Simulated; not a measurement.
# Al2Cu, response to strain

Consider Al2Cu (space group I4/mcm, No. 140; a = 6.059 Å, c = 4.874 Å). Axes: x, y, z lie along a, b, c of the conventional cell.

Strains are applied to the cell and any free atomic positions relax.

Method: PBE, without spin-orbit coupling, earlier PAW set.

Notes on the quantities. pressure: mean of the normal stresses, compression positive; energy relative to the base: free energy F.

| case | pressure | energy relative to the base | volume per atom |
|---|---|---|---|
| base | 0.0 GPa | 0 meV/atom | 14.91 Å³ |
| isotropic strain +4.31 % | -9.4 GPa | +67 meV/atom | 16.93 Å³ |
| uniaxial strain ε_xx = −0.36 % | 0.4 GPa | +0.1 meV/atom | 14.86 Å³ |
| tensor shear ε_yz = −3.79 % | 0.3 GPa | +8.2 meV/atom | 14.89 Å³ |

Without a gap, meshes like the base's 12×12×12 leave anisotropic stresses uncertain by several tenths of a GPa, and small strain energies with them. No phonon test of stability was made. All final runs are without spin polarisation.
